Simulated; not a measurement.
**Effect of tensor shear ε_yz = −0.62 % on SrVO3**

Consider SrVO$_{3}$ in the cubic perovskite structure (space group Pm-3m, No. 221; a = 3.858 Å). Axes: x, y, z lie along the cube axes.

It is then changed as follows: a pure shear with ε_yz = ε_zy = -0.0062; the atoms relax in the strained cell.

Computed with an electronic-structure code, PBE, PAW, cutoff 420 eV, no spin-orbit coupling, earlier PAW set. k-mesh 12×12×12 (Γ-centred); smearing 0.05 eV (Fermi–Dirac).

The volume per atom is still 11.49 Å³ and the space group goes from Pm-3m (No. 221) to Cmmm (No. 65). The shortest interatomic distance is still 192.9 pm and the energy increases by 0.6 meV/atom. The pressure (mean of the normal stresses, compression positive) remains 0.0 GPa and the band gap stays zero. The stress (xx, yy, zz, yz, xz, xy; compression positive) is (0.0, 0.0, 0.0, 1.4, 0.0, 0.0) GPa (rough).

Without a gap, meshes like the base's 12×12×12 leave anisotropic stresses uncertain by several tenths of a GPa, and small strain energies with them. Stability against distortions was not tested. Seeded moments were not kept for the base. No Hubbard U is applied, and correlation can decide whether such a compound is a metal. The final runs are not spin-polarised. An odd electron count without spin: SrVO3.
